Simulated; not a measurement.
The reference is KTaO₃ in the cubic perovskite structure (space group Pm-3m, No. 221; a = 3.990 Å).

The other end (x = 1) is KTaS3 in the cubic perovskite structure (space group Pm-3m, No. 221; a hypothetical phase, not in the database extracts checked): 22.69 Å³/atom, gap zero; this end may not be an ambient phase.

Calculations: plane-wave PAW DFT at the r2SCAN level (unnamed code 500 eV), no spin-orbit coupling.

For the base:

| Item | Result |
|---|---|
| Band gap | 2.63 eV |
| Shortest interatomic distance | 1.995 Å |

It is then changed as follows: a fraction x = 0.5 of the O sites is given to S, ordered in a cell of 10 atoms (starting symmetry Cmmm) with cell and positions relaxed within that symmetry.

Starting cell:

```xyz
10
Lattice="-4.4563 0.0000 0.0000 0.0000 -4.4563 -4.4563 0.0000 -4.4563 4.4563" Properties=species:S:1:pos:R:3 pbc="T T T"
K      0.0000     0.0000     0.0000
K      0.0000    -4.4563     0.0000
Ta    -2.2282    -2.2282    -2.2282
Ta    -2.2282    -2.2282     2.2282
O      0.0000    -2.2282    -2.2282
O      0.0000    -2.2282     2.2282
S     -2.2282    -6.6845     0.0000
O     -2.2282    -2.2282     0.0000
S     -2.2282    -4.4563    -2.2282
S     -2.2282    -4.4563     2.2282
```

Task: Estimate the effect on the mixing energy.

Result: The mixing energy comes out as +0.06 eV/atom (to 0.01 eV only: unlike meshes or grids) (against an end that may be hypothetical).

Task: Predict the new band gap.

Result: The band gap becomes zero (base: 2.63 eV).

Task: Estimate the effect on the shortest interatomic distance.

Result: The shortest interatomic distance falls by 0.020 Å to 1.975 Å.

Each cell is one ordered arrangement of few atoms, which overstates ordering effects compared with a random alloy. Spin-orbit coupling, missing from the scalar runs, can matter with Ta. No phonon test of stability was made. No Hubbard U is applied; Ta is formally d⁰ in these compounds. All final runs are without spin polarisation. Under x(S) = 0.5, 10 atoms, Cmmm the cell changed shape so far that it is another structure. Gaps under 0.05 eV, about the width of the smearing, are given as zero. A zero or small gap of K2Ta2S3O3 can be the functional's error rather than a property of the material.
